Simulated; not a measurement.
**Point defect Nb on the Mo site in bcc Mo**

Calculation: PBE, PAW (plane waves to 420 eV). Cell and caveats: 54-site cell; 4×4×4 shifted k-points; start: the Mo site; energies good to tenths of an eV; the relaxation kept the symmetry of the starting site.

Neighbours after relaxation, in Å: of the Nb atom: Mo 2.76, Mo 2.76, Mo 2.76, Mo 2.76, Mo 2.76, Mo 2.76, Mo 2.76, Mo 2.76 (the shell may go on).

Formation energies E_f are those of the neutral cell. Chemical conditions: host crystal and elements as references (Δμ(Mo) = 0.00 eV, Δμ(Nb) = 0.00 eV; Nb taken from its element, since no compound that bounds it was computed at this level; only phases computed here count, gases as isolated molecules at 0 K). Reference phases: Mo: bcc Mo, Nb: bcc Nb.

| charge | moment (μB) | point group | largest move off a lattice site (Å) | E_f, host crystal and elements as references (eV) |
|---|---|---|---|---|
| 0 | not spin-polarised | Oh | 0.02 | -0.27 |

Point groups are those of the whole cell at tolerances of 0.03 and 0.1 Å ("near" where only the looser one holds); none is given for unsettled states.

All states together cost roughly 6 core-minutes.
